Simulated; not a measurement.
Amorphous carbon, 512 atoms, cooled at 50 K/ps under 10 GPa

Prepared with Erhart-Albe potential (SiC_Erhart-Albe.tersoff) (LAMMPS): heated to 4700 K at 1.8 g/cm3, cooled to 500 K at 50 K/ps under 10 GPa, released and minimised. Geometry as solved with PBE, support functions at accuracy medium on the grid of 420 eV run with the unnamed code.

The relaxation was stopped after a set number of steps, with force components up to 2.031 eV/Å left.

```xyz
512
Lattice="16.60 0.00 0.00 0.00 16.60 0.00 0.00 0.00 16.60" Properties=species:S:1:pos:R:3 pbc="T T T"
C      2.13    14.60    14.12
C      0.52    16.45     2.35
C     16.51     2.39     3.77
C      1.59     6.02     4.00
C      1.94    15.70     4.19
C      2.42    16.84     4.96
C     13.18     1.59    14.26
C      3.41     1.80     7.38
C     16.06    15.88     3.12
C      1.43     1.32     5.59
C      4.28     1.86     4.56
C      4.36     5.90     7.76
C     14.13     2.18     6.23
C     14.70     1.84     7.53
C     17.06     0.95     6.59
C     16.54     4.95     9.00
C     16.60     1.96    10.03
C     16.45    17.18    10.46
C     17.22    16.56    11.47
C      1.34     3.03    13.12
C      4.00    17.16     7.48
C      4.17     1.11    12.18
C     15.20     3.11    11.43
C      0.97     4.77     4.04
C     16.92    15.14    11.59
C     16.76    14.61    10.17
C      4.05     3.27     1.24
C     16.87     2.21     1.31
C      4.96     5.35    16.62
C      4.92     3.02     2.31
C     16.37    14.68    12.89
C      2.97     2.44     0.85
C     15.16     2.99    15.60
C      1.18     6.82     2.73
C      3.20     6.88    15.14
C      4.00     5.76     4.83
C      2.57     4.70    16.78
C      3.64     7.69     2.80
C     17.03     8.20     2.84
C      1.04     9.42     3.28
C      1.24     3.78     5.09
C      2.95     5.88     7.58
C      3.54     8.61     3.84
C      5.30     5.10    11.47
C      2.23     6.24     8.71
C      3.14     4.03    10.30
C      1.78     4.22     6.36
C     17.33     8.69     9.10
C      1.14     3.32    11.75
C      1.97     4.35    11.03
C      0.81     6.15     8.99
C      3.27     8.39     9.39
C     14.41     2.02    13.65
C      1.74     5.80    16.69
C     15.13    10.41    11.19
C      1.54     5.64    11.40
C     13.17     3.62    12.32
C     15.48     2.11    14.59
C      2.13     7.26    16.12
C      2.94     7.29    12.43
C      3.95     4.55     0.54
C      4.52     6.31    15.57
C      2.69     6.03     5.00
C      2.61     8.03     0.71
C      1.67    11.20    16.43
C      3.29    13.07    17.13
C      2.45     9.59     3.72
C      1.58    17.08    16.87
C     16.64    14.17    16.55
C      4.61     6.13     9.22
C     13.33    10.97     1.97
C      3.65    12.26     5.84
C     16.77    10.56     3.42
C      1.27    14.01     9.52
C      1.00    13.90     1.04
C      3.94    12.46     8.86
C      2.15     9.11     8.87
C      2.44    10.45     8.44
C      2.46    13.90    10.41
C      1.16    11.91     6.74
C     16.35     9.73     9.28
C     16.83     7.39     9.40
C     16.33    13.21     7.95
C      5.92    15.05     9.67
C      3.06     6.95     9.79
C      3.65     9.80    12.21
C     15.61     7.24    10.13
C      1.67    11.25    12.49
C      3.44     9.32    17.18
C      1.55     8.93    13.28
C      3.08    11.10    12.12
C      5.46    13.81    15.61
C      2.81     8.74    12.63
C      2.94    10.88     3.92
C     16.54     6.89    13.05
C      3.57    11.79     1.49
C     13.85    14.11    14.67
C     17.09    13.30     2.18
C      1.54    16.15    15.86
C      1.78    15.91     2.75
C      2.54    14.26     1.17
C      5.77    15.88     3.92
C      1.48    12.76     3.24
C      1.25    11.16     7.89
C     15.17    12.64     3.49
C      1.97    14.03     6.97
C      2.13    12.80     5.96
C      1.47    13.31     4.59
C      1.12    13.61     8.20
C      0.96    14.74     4.80
C     14.07    13.06     4.41
C     15.44    14.50     7.90
C     13.98    14.30     7.78
C     15.14    15.25     5.31
C     16.23    15.20     4.30
C     16.99    16.21     6.78
C      5.06    12.73    12.22
C      3.94    12.22    11.49
C      0.93    14.97     6.28
C      1.59    17.31    12.35
C      0.98    12.49    12.18
C      1.90    13.65    11.83
C      3.49    12.80    10.16
C      4.79    15.59    14.04
C      4.96    11.58     1.94
C      4.09    13.57    15.89
C     15.65    13.14    16.14
C      0.58    14.81    14.08
C      4.53     1.90     3.19
C      5.59     3.84     4.99
C      6.52     3.34     3.97
C      6.83     4.52     1.61
C      5.90    16.48     2.70
C      7.07    16.57     1.80
C      7.29     2.16     4.15
C      9.94     5.41     9.77
C      3.79    17.10     4.96
C      4.41     2.75     6.91
C      6.61     4.72    11.28
C      9.56     3.19     5.16
C      5.42     3.77     9.48
C      4.78     2.37     9.46
C      4.74     2.83     5.56
C      2.59     2.60     8.27
C      3.30    14.58     7.51
C      3.48    15.85     8.10
C      5.45     1.14    11.74
C      4.08     4.72    13.64
C      5.92     3.33    14.73
C      6.34     2.20    15.48
C      1.96     3.83    14.06
C      4.31     1.08    15.21
C      3.43    15.47    11.99
C      6.40     5.03    16.94
C      5.68     0.94    15.58
C      9.24     3.80     1.82
C      9.47     3.36    17.01
C     11.57     3.05     2.27
C      2.48     2.97    15.12
C      5.08     5.23     5.44
C      5.39     5.70     6.81
C      6.90     5.96     7.17
C      4.97     7.45     2.30
C      8.97     6.74    16.92
C      8.06     5.71     3.33
C      6.94     7.87     5.45
C      6.89     6.95     8.37
C      6.10    10.27     6.02
C      9.91     6.56     8.82
C      7.51     4.62     7.61
C      7.48     6.47     5.75
C     11.36     8.02     5.68
C      8.55     4.19     5.40
C      6.80     4.18     9.93
C      4.53     4.76    10.11
C      4.91    10.08     8.64
C      3.29     2.82     9.50
C      5.79     8.33    11.52
C      6.64     7.58    12.62
C      7.34    10.07    12.87
C      2.71     5.06    13.74
C     15.12     7.45    13.34
C      2.60     6.68    11.23
C      7.07    10.02    16.03
C      3.76     2.40    14.80
C      2.46     6.63    13.76
C      5.60     6.75    13.41
C      7.44     5.06    15.83
C      5.59     6.93    14.82
C      6.62     7.53    17.04
C      4.61     3.45    14.22
C      5.34     7.86     1.00
C      6.11     7.36     3.15
C      5.94     7.99     4.39
C      6.12    10.86     1.79
C      7.38    10.84     2.73
C      6.60    11.60     5.27
C     11.04     9.36     5.07
C      4.75     8.85     4.57
C      4.82    10.05     5.31
C      5.89     6.95     9.32
C      5.59     8.08    10.20
C      3.87    11.10     5.01
C      6.08    12.74     5.97
C     10.20     8.94     9.09
C      9.17     7.87     8.98
C      3.77    10.99     8.52
C      6.12    10.10     7.83
C      4.58     8.90     9.42
C      5.11     9.55    12.11
C      5.65    11.83    13.16
C     11.17     9.25    11.32
C      5.98    10.48    12.69
C      8.35    11.08    12.99
C      6.98    14.58    13.50
C      7.87    15.64    12.80
C      4.83     9.13    17.15
C      6.06    10.04    17.09
C     10.85    10.07    15.90
C      7.76    12.19    13.62
C      7.09     8.90    15.04
C      8.18    11.05    16.22
C      6.45    12.68    15.59
C      7.74    12.39    16.29
C      2.55    15.86    14.88
C      7.11    15.86    17.00
C      3.59    16.72     1.64
C      4.61    17.20     2.45
C      6.34    16.23    15.82
C      5.78    16.14     6.23
C      2.83    15.44     1.78
C      6.10     3.74     2.56
C      4.99    16.19     5.05
C      5.33     2.85     8.15
C      7.78     3.69     6.58
C      9.71     2.29     3.84
C      7.90     8.06     8.48
C      5.27    16.39     9.56
C      5.83    14.07     8.52
C      3.90    15.84     9.46
C      4.44    13.56     7.85
C      5.74    14.23    12.30
C      3.33    15.13    10.53
C      5.46    17.10     7.31
C     10.39     9.75    12.38
C      8.74    15.10     9.17
C      3.03    17.02    12.16
C      4.69    15.17    12.77
C      6.47    12.12    14.32
C      5.98    15.07    14.79
C     10.10    16.68    13.76
C      8.84     2.12    16.44
C      9.47    13.99    13.51
C      8.80     0.86    13.95
C      3.79    16.41    14.73
C      2.85     1.06    17.42
C      7.88    14.72    17.00
C      9.63     1.00    16.93
C     10.96     0.76    16.35
C     13.58     1.09     2.54
C      8.61    12.60     3.84
C     11.63     2.19    16.28
C     11.05    16.49    15.09
C      8.33     1.69     3.27
C     10.21     3.10     2.62
C     12.28     3.45     3.47
C     11.82     1.17     4.67
C     14.28     4.87     2.72
C     14.08    16.58     3.27
C     10.52    15.16     7.52
C     12.32     2.57     4.56
C     13.31    13.95     8.95
C      6.45     1.81     7.65
C      9.55     2.75    12.34
C      9.91     1.86     7.50
C     11.73     3.13     6.76
C      8.93     2.43    11.17
C     11.05     2.37     9.84
C      7.80     4.37     9.02
C      7.87     4.18    13.45
C      7.73     2.30    15.60
C      8.71     2.19    14.56
C      8.74     3.14    13.47
C     11.26     0.94     9.37
C      9.87    15.41    11.43
C     12.43     0.66    13.42
C     12.32     2.43     1.06
C     10.68     3.41    16.19
C      8.22     4.67     2.25
C      7.70     7.04     1.20
C     10.06     6.15    13.83
C     10.23     8.51     1.50
C     12.43     7.66    15.25
C     13.60     8.01    16.02
C      7.41     6.81     2.63
C     13.38     7.83     1.92
C      8.05     5.52     4.82
C     11.93     6.77     5.08
C     14.14     5.52    14.50
C     14.74     7.31     2.25
C     12.26     5.63     5.98
C     13.02     4.94     3.76
C     10.89     6.59     7.80
C     10.98     7.90     7.04
C      4.96     5.64    12.83
C     12.08     4.66    10.50
C      7.56     5.10    12.33
C     11.36     6.69    11.74
C      9.22     4.27     9.53
C     13.97     6.15    11.69
C      7.70     6.42    12.62
C      8.87     6.84    13.33
C     11.09     5.56    10.73
C      7.08     4.28    14.71
C      8.75     5.66    15.95
C      9.90     5.40    14.98
C     10.86     4.37    15.23
C     11.97     4.21    14.24
C      7.48     8.73    13.42
C     10.11     7.59    16.94
C      6.52     7.74    15.56
C     11.01     8.39     2.63
C      9.34     9.68     1.26
C      8.62    10.26     2.41
C     12.26     7.48     2.70
C     10.71     9.42     3.65
C     10.72    10.52     5.89
C     10.78    12.47    10.79
C      6.97     9.00     6.27
C     10.48    11.94     5.31
C      9.96    11.87     3.74
C      7.46    11.67     4.04
C      9.47    12.69     6.23
C      8.76    13.95     4.35
C      7.18     9.17     7.69
C     10.49    12.22    12.17
C     10.67     9.09     7.78
C     10.63    10.44     7.31
C      8.46    13.50     5.74
C     12.01    13.50     6.41
C     11.30     6.57    13.16
C     10.34    11.51     8.29
C     10.69     9.88    10.06
C      5.56     1.17    10.16
C      8.87     8.18    13.44
C      9.48    10.36    16.65
C      6.45    14.78    11.02
C     10.63    12.99    13.54
C     11.00     8.13    15.81
C     13.97    11.89    14.31
C     10.52     9.14    14.84
C     10.04     9.00    13.60
C      8.50    13.54    16.83
C      8.16    13.55    13.62
C     11.37    12.66    14.72
C     13.04    15.93    13.07
C      4.74    12.84     6.52
C     10.57    16.14     1.86
C      6.98    15.34     6.31
C      8.19    15.97     6.65
C      8.23    17.26     2.28
C      9.48    17.03     1.55
C      8.50    16.92     5.53
C      9.51    16.45     4.50
C      8.88     2.05     8.58
C     11.33    16.22     7.26
C     10.49     0.99     4.25
C      7.31     2.37     6.54
C      9.68    11.01    12.46
C      7.10    13.78     6.39
C      7.68     1.51     5.41
C      6.98     1.57     9.99
C      7.55     1.66     8.73
C     11.94    13.73     8.94
C      7.06    13.75     7.91
C      7.60     1.89    11.19
C      9.07    15.33     7.73
C      7.62    15.36    11.37
C      8.79    15.46    10.57
C      6.83     1.31    12.28
C      9.99    13.38    17.02
C     11.99    13.89     0.60
C      7.72    17.09    13.16
C      9.49    15.41    12.94
C     12.62     1.05     1.55
C     16.18     3.82    16.16
C     15.23    13.68    12.57
C      0.61     3.10    16.79
C      0.52     0.83     1.25
C     12.82     2.24    15.41
C     13.71     3.38    15.86
C     13.52     3.30     0.80
C     14.21    16.63     4.81
C     16.79     3.05     2.49
C     17.04     4.41     2.75
C      0.95     2.47     4.82
C     15.19     2.16     3.98
C     16.11     1.65     7.55
C     10.90     0.88     8.02
C     13.02     4.67     5.32
C     13.98     1.80     8.87
C      1.62     3.54     7.68
C     17.07     3.73     8.44
C     16.56     2.86    11.15
C     14.18    13.64    10.18
C     11.85    16.40    10.18
C      9.58     2.75     9.81
C     13.48     3.07     9.42
C     11.10    15.12    10.70
C     16.24    16.54    14.85
C     14.42     3.90    10.33
C     14.31     2.82    12.48
C     16.13    12.55    12.06
C     16.89    15.34    15.49
C     11.13     1.08    13.04
C     10.92     2.43    12.68
C     13.29     4.52    14.85
C     15.73     8.31     2.21
C     15.14     6.05    15.44
C      2.83    10.65    17.21
C      2.06     3.28    16.59
C     16.61     1.16    14.28
C     14.99     7.53    15.72
C     16.98     5.72     0.54
C     14.22     3.53     2.03
C     16.72     5.70     2.01
C      2.48     7.42     1.94
C      2.58    11.88     2.90
C     14.21     2.35     2.88
C      2.36     5.43     6.33
C     15.15     5.94     2.40
C     11.70     5.44     7.35
C     12.90     3.19     5.79
C     11.77     4.08     7.86
C     10.35     2.68     6.42
C     15.13     9.51    10.07
C     12.06     3.46     9.55
C     15.47     6.02    11.00
C     12.09     7.93    11.31
C     15.47     4.94     9.94
C     13.36     4.68    11.25
C     12.49     7.06    13.92
C     14.79     8.61    12.77
C     16.76     6.09    11.96
C      1.04     1.60    13.37
C     11.93     3.49    13.08
C     13.89     6.50    13.35
C     13.46     7.60    11.08
C      1.08     7.46    13.91
C     16.28     8.27    16.03
C     12.23    10.73    16.06
C     14.29    13.79    15.97
C     16.27     9.55    16.81
C     13.40     8.82     0.72
C     16.03     5.25    16.14
C     11.07    12.37     2.70
C     12.32     6.44     3.78
C     14.72    10.63     2.19
C     12.92    10.18     0.70
C     15.42     9.54     1.38
C     15.59    11.18     3.22
C     13.18    14.44     6.46
C     12.44    11.81     2.92
C      9.57    15.06     3.88
C      8.49    13.97     8.35
C     12.61    11.67    15.01
C     15.01    12.50     9.94
C     15.41    11.74    11.11
C     14.63     8.19    10.33
C      0.92    10.22    13.24
C     10.61    11.31     9.71
C      2.53    14.50    12.69
C      9.85    12.80     7.68
C     16.01    10.50    13.56
C     15.30    11.19    14.57
C      2.29    12.51    16.03
C     16.97    10.85    16.30
C      0.87     7.72    15.38
C     15.23     9.83    12.52
C     11.06    13.23    16.15
C      9.77    10.45     3.29
C     12.39    15.31    16.81
C     12.16    15.64    15.32
C     13.04    15.20    14.32
C     13.60    14.28    17.20
C     15.65    13.40     2.42
C     11.74    16.53     0.93
C     14.72    15.53     2.57
C     10.37    14.95     2.59
C     10.83    13.63     1.77
C     14.63    14.43     1.78
C     14.69     1.43     5.15
C     12.78    12.40     4.23
C     14.14    14.15     5.31
C     16.62     2.37     8.75
C     14.12    17.20     9.64
C     11.80    12.67     5.33
C     12.75    16.73     5.31
C     12.47    15.93     6.39
C     15.44    16.50     9.64
C     15.83    12.16     8.80
C     15.98    15.22     6.68
C     11.09    13.76     7.62
C     13.17    16.47    10.56
C     11.27    13.78    10.25
C     16.64    11.00     8.72
C     14.20    14.28    11.48
C     13.53    15.53    11.76
C      2.69    13.49    15.07
C     14.32    13.15    13.72
C     15.98    11.77    15.72
C     15.78    15.20     9.29
```
